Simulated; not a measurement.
Data:

```
SnS
1.0
   11.08509     0.00000     0.00000
    0.00000     3.95123     0.00000
    0.00000     0.00000     4.37136
Sn S
4 4
Direct
  0.11753   0.25000   0.12339
  0.38247   0.75000   0.62339
  0.88247   0.75000   0.87661
  0.61753   0.25000   0.37661
  0.85110   0.25000   0.48349
  0.64890   0.75000   0.98349
  0.14890   0.75000   0.51651
  0.35110   0.25000   0.01651
```

No spin polarisation.

All numbers come from r2SCAN+rVV10 (PAW, no spin-orbit coupling), earlier PAW set. Settings: 3×8×8 k-points, 0.05 eV Fermi–Dirac smearing.

### Question
Predict the gap character, band gap, smallest direct gap and width of the top valence band.

### Answer
```json
{
  "gap_character": "indirect, Γ–Z (83 % along) → Y–Γ (33 % along)",
  "band_gap": "0.92 eV",
  "smallest_direct_gap": "1.28 eV",
  "width_of_the_top_valence_band": "1.87 eV"
}
```

Load acts through the strain it causes; cell and atoms are relaxed under it. No phonon test of stability was made. The cell was made from SnS in the GeS type structure (space group Pnma, No. 62; layered, stacked along the Cartesian x axis) by this change: pressure 0.9 GPa.
